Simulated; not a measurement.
Consider a (001) superlattice of 6 layers of ScN and 6 of ZrN (both in the rock salt type), in-plane lattice that of ZrN strained by -1 %; the cell holds Sc6N12Zr6.

These are PBE (plane waves to 420 eV, PAW) values and carry that method's errors. No spin–orbit coupling. Its k-point mesh 12×12×2, Fermi–Dirac width 0.05 eV.

Q: Predict its period.

A: 
| Item | Result |
|---|---|
| period | 27.31 Å |
| in-plane lattice vector | 3.218 Å |
| strain of bulk ZrN held on this lattice, in plane and along the normal | -0.96 %, then +0.48 % |
| band offsets | not given, since the middle of a layer isn't like its bulk (the averaged potential bends, or planes rumple or pair) |
